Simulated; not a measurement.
A junction of MgSe and CdS (zinc blende or diamond type) with the (110) plane, the lattice of CdS, plain interfaces has a valence offset of +0.26 eV and a conduction offset of -1.20 eV (CdS less MgSe; cell of 7/7 layers).

Plane-wave PAW runs of the program at 420 eV without spin–orbit coupling: superlattices relaxed at PBE give the line-up of the potential, and HSE06 the edges of the strained bulks, on coarser meshes and at the points of PBE's edges. Conduction edges are the lowest valleys, and lattices are PBE's, which mostly lie over measured ones. Materials are held in the type named, stable or not, and perovskites are cubic and untilted by symmetry.

The pair is picked from cases where an offset moves by 0.05 eV or more; larger jumps than 0.2 eV per 1 % of strain, or 0.6 eV, are left out as doubtful line-ups.

**Question.** How do they change on going to the lattice of MgSe, all else kept?

**Answer.** The valence offset moves by +0.09 eV to +0.35 eV, and the conduction offset stays within 0.05 eV, at -1.20 eV.
